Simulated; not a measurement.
Reference: Pt (Fm-3m), PBEsol, DFPT electron-phonon coupling, linearised Boltzmann equation (plane waves, PAW, scalar-relativistic); axes and stresses refer to this cell.

```xyz
1
Lattice="0.0000 1.9586 1.9586 1.9586 0.0000 1.9586 1.9586 1.9586 0.0000" Properties=species:S:1:pos:R:3 pbc="T T T"
Pt     0.0000     0.0000     0.0000
```

The mean free path at 300 K is 6.2 nm and the electron-phonon coupling λ comes out as 0.50. The resistivity at 300 K is 7.5 μΩ·cm.

Problem. Change: functional PBE, with the cell relaxed anew in it. What happens to mean free path at 300 K, electron-phonon coupling λ, resistivity at 300 K?

Solution. mean free path at 300 K goes to 5.5 nm, a move of 11 % that is no larger than the two runs' mesh errors together; electron-phonon coupling λ increases to 0.55; resistivity at 300 K increases to 8.9 μΩ·cm.

Problem. Change: hydrostatic pressure -4 GPa. What happens to mean free path at 300 K, electron-phonon coupling λ, resistivity at 300 K?

Solution. mean free path at 300 K goes to 5.8 nm, a move of 6 % that is no larger than the two runs' mesh errors together; electron-phonon coupling λ goes up to 0.53; resistivity at 300 K goes up to 8.1 μΩ·cm.

Metals; harmonic phonons alone scatter; means over directions. The mean free path is weighted by the current that each state carries. Halving the electron mesh moves these values by up to 7 %; q meshes are mostly untested. Spin-orbit coupling is left out unless a row names it. Stresses and pressures are the targets of the relaxation.  The structure type is held under load, also where the real crystal would transform.
